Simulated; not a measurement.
CdI2 (P6₃mc, No. 186, 6 atoms in the cell; start mp-28248; a measured phase of this formula has another space group) was calculated with PBE-D3(BJ) (plane waves, PAW).

Settings: plane-wave cutoff 500 eV, 12×12×4 k mesh (along the axes of the cell as run), Fermi–Dirac smearing 0.05 eV, scalar-relativistic PAW data made under PBE.

Cell (relaxed at this level):

```
CdI2
1.0
    4.24215     0.00000     0.00000
   -2.12108     3.67381     0.00000
    0.00000     0.00000    13.65694
Cd I
2 4
Cartesian
  0.00000   2.44921   6.82798
  2.12108   1.22460  -0.00049
  0.00000   0.00000   8.55881
  0.00000   0.00000   1.73034
  2.12108   1.22460   5.09876
  0.00000   2.44921  11.92723
```

Q: Predict the band gap.

A: 
- band gap: 2.18 eV (on the SCF k mesh)

Note: the relaxation could not lower the start's symmetry, so the cell can be a saddle point above a distorted one.

Spin–orbit coupling is not included; with these elements it can move the gap by several tenths of an eV or more.

Computing time: about 9 core-minutes (a rough figure).

A start named mp-… is a Materials Project structure, which need not be a measured phase.

The program is a quantum-chemistry and plane-wave code.
